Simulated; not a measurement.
An input for MoSe2 on TaS2 (TaS2 trigonal-prismatic (1H); MoSe2 trigonal-prismatic (1H); facing atoms over hollows or bridges; layers strained to one cell):

Input:
```yaml
crystal:
  lattice:
    - [3.312845022, 0.0, 0.0]
    - [-1.656422511, 2.869007948, 0.0]
    - [0.0, 0.0, 27.58]
  atoms:
    - { symbol: S, position: [0.6666667, 0.3333333, 0.3263234] }
    - { symbol: Ta, position: [0.3333333, 0.6666667, 0.3832487] }
    - { symbol: S, position: [0.6666667, 0.3333333, 0.440174] }
    - { symbol: Se, position: [0.0, 0.0, 0.5525743] }
    - { symbol: Mo, position: [0.6666667, 0.3333333, 0.6131255] }
    - { symbol: Se, position: [0.0, 0.0, 0.6736766] }
  symmetry: { detect: true }
basis:
  ecutwfc: 420
  ecutrho_ratio: 4
  xc_grid: 2
kpoints:
  mp_grid: { grid: [15, 15, 1] }
hamiltonian:
  xc: pbe
  dispersion: none
  pseudopotentials: { kind: paw }
scf:
  n_extra_bands: 18
  occupations: { method: fermi_dirac, width: 0.05 }
output:
  forces: true
  eigenstates:
    kpoints:
      - [0.0, 0.0, 0]
      - [0.333333, 0.333333, 0]
      - [-0.5, 0.0, 0]
      - [0.166667, 0.166667, 0]
    e_range: [-3, 3.5]
    localisation: true
efield:
  axis: 3
  dipole_correction: true
relax:
  f_tol: 0.012
  max_steps: 80
```

Method: PBE (plane waves to 420 eV, PAW). Scalar-relativistic, without spin–orbit coupling; the runs are not spin-polarised. Its k-point mesh 15×15×1, Fermi–Dirac width 0.05 eV. A dipole correction is on.

Problem. What does the end of the output print (band table and long remarks left out, numbers rounded to eight decimals)?

Solution. 
```
SCF converged after 8 iterations
Free energy (F): -27635.801914 eV
Harris-Foulkes:  -27635.801914 eV  (|F-HF|=4.40e-10)
Internal energy: -27635.781077 eV  (E = F + TS)
E sigma→0 (E₀):  -27635.791495 eV
Entropy (-TS):   -0.020838 eV (-3.473 meV/atom)
Fermi energy:    1.852015 eV
Dipole field:    D = 0.022568 V/Å  (p = 0.032693 e·Å, saw-weighted, corrected)
Work function:   Φ+ = 5.2875 eV   Φ− = 5.9100 eV
Levels:          The Fermi level and band energies are counted from a zero that moves with the ramp; work functions are not
--- Per-component energies (eV) ---
  E_band       = -1666.601484
  E_kinetic    = 1258.374588
  E_local      = -76402.859068  (includes V_loc(G=0)·N_el)
  E_nonlocal   = -976.806770
  E_hartree    = 37545.643582
  E_xc         = -805.422257
  E_vxc        = -805.376716  (∫ρ·V_xc dr)
  E_paw        = -16621.434804  (= ΣΔE_a)
  E_vpaw       = 170.347237  (= ΣTr[D̂ρ^β])
  E_aug_tail   = -0.000967  (compensation charges beyond the density's cutoff)
  E_efield     = 0.000369  (sawtooth field / dipole correction)
  E_vefield    = -1.581502  (∫n·V_field dr)
  E_ewald      = 28366.724251
  E_smearing   = -0.020838  (= −TS)
  E_closure    = 0.000000  (closes the sum)
  Σ components = -27635.801914   (vs F -27635.801914, Δ=0.00e0)
--- Forces (eV/Å), atoms counted from 1 ---
  atom   1  S     0.00000000     0.00000000    -0.00222430
  atom   2  Ta     0.00000000     0.00000000    -0.00165144
  atom   3  S     0.00000000     0.00000000     0.00381375
  atom   4  Se     0.00000000     0.00000000    -0.00241534
  atom   5  Mo     0.00000000    0.00000000     0.00136792
  atom   6  Se     0.00000000     0.00000000     0.00112293
  max |Σ_I F_I| component: 1.35e-5 eV/Å
--- Relaxed structure (6 steps of the walk, 6 accepted, 0 SCFs on fresh bases) ---
  F+E_penalty+E_count = -27635.80191444 eV   max|allowed force component| = 3.811e-3 eV/Å
  atoms:
    - { symbol: S, position: [0.66666667, 0.33333333, 0.31403449] }
    - { symbol: Ta, position: [0.33333333, 0.66666667, 0.37099679] }
    - { symbol: S, position: [0.66666667, 0.33333333, 0.42797737] }
    - { symbol: Se, position: [0.0, 0.0, 0.56474001] }
    - { symbol: Mo, position: [0.66666667, 0.33333333, 0.62537952] }
    - { symbol: Se, position: [0.0, 0.0, 0.68599431] }
```

Cost: roughly 4 core-minutes.
